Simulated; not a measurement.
The complex W vacancy + H interstitial in bcc W (the W site; off centre in the vacancy) and its isolated parts, neutral cells.

The numbers are results of PBE, PAW (plane waves to 420 eV), not measurements. Details: 54-site cell; 4×4×4 shifted k-points; no spin–orbit coupling; energies good to tenths of an eV; the relaxation kept the symmetry of the starting site.

```json
[
 {"defect": "W vacancy", "charge": "0", "E_f, elements as references (eV)": "3.11"},
 {"defect": "H interstitial", "charge": "0", "E_f, elements as references (eV)": "0.90"},
 {"defect": "W vacancy + H interstitial", "charge": "0", "E_f, elements as references (eV)": "2.84"}
]
```

Binding energy, the parts less the complex: 3.11 + 0.90 − (2.84) = 1.17 eV, bound.
